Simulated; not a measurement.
## A computed series for PbS: response to strain

Take PbS (space group Cmcm, No. 63; a = 4.1293 Å, b = 11.7356 Å, c = 4.2605 Å; a cell from a computed database, its experimental status unchecked) as the base. Axes: x, y, z lie along a, b, c of the conventional cell.

Strains are applied to the cell and any free atomic positions relax; under biaxial strain the out-of-plane vector relaxes too.

Method: r2SCAN+rVV10, PAW, cutoff 500 eV, no spin-orbit coupling, earlier PAW set.

For the base:

The band gap is 1.34 eV.

Q: The aim is a band gap between 1.60 eV and 1.70 eV. Which of these changes reaches it?
A. biaxial strain −0.77 %, plane normal [001], relaxed out of plane
B. isotropic strain +3.71 %
C. uniaxial strain ε_xx = −5.13 %

A: B, isotropic strain +3.71 %. It gives 1.66 eV; biaxial strain −0.77 %, plane normal [001], relaxed out of plane gives 1.35 eV; uniaxial strain ε_xx = −5.13 % gives 0.87 eV. Changes not listed may reach it too

Spin-orbit coupling, missing from the scalar runs, can matter with Pb. No phonon test of stability was made. This is not the structure that PbS has at room temperature and ambient pressure.
